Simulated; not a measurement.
Functionals compared on O on the 1x1 (110) surface of zinc-blende GaAs (cut with top plane As + Ga), one in a 2x1 cell, started at the site 'top As', in the program (plane waves, PAW). The structure was relaxed with PBE; the other rows are single points on it, each with its references at the same level. Cutoff 420 eV (500 eV for r2SCAN). The points keep PBE's geometry, so the relaxation of a polaron and the settling of charge on one site are left out. HSE06 used the coarser mesh 2x3x1.

Model: 21-atom slab, 8.6 Å thick at the start under the adsorbate (thin: gaps and levels are the slab's own), 3x4x1 mesh, Fermi-Dirac 0.01 eV, dipole correction, 8 atoms held, the rest relaxed; held to the start's symmetry, so lower structures may exist; spin-polarised, no spin-orbit, no U, no dispersion correction. The starting moment vanished. These notes are the PBE run's. r2SCAN: The program's check for a lower electronic state was not made. HSE06: The program's check for a lower electronic state was not made. Adsorption energies are against ½ O2(g). A negative adsorption energy means that the adsorbate is more stable on the surface than in its reference.

| functional | adsorption energy (eV) | magnetic moment of the cell (μB) |
|---|---|---|
| PBE | -0.55 | 0.00 |
| RPBE | -0.44 | 0.00 |
| r2SCAN | -0.44 | 0.00 |
| HSE06 | -0.29 | 0.00 |

The program is an electronic-structure code.
